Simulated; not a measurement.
ZnGeP2, response to strain

Take ZnGeP2 in the chalcopyrite structure (space group I-42d, No. 122; a = 5.4999 Å, c = 10.8447 Å) as the base.

Strains are applied to the cell and any free atomic positions relax.

Level of theory: PBE (plane waves to 420 eV, PAW, no SOC).

Candidates:
(a) isotropic strain −1.50 %
(b) isotropic strain −2.25 %
(c) isotropic strain −3.00 %

Notes on the quantities. energy relative to the base: free energy F.

Task: Order them by energy relative to the base, highest first.

Result: (c) isotropic strain −3.00 % (+43 meV/atom), (b) isotropic strain −2.25 % (+24 meV/atom), (a) isotropic strain −1.50 % (+10 meV/atom)

Whether these cells are dynamically stable was not tested.

The program is a quantum-chemistry and plane-wave code.
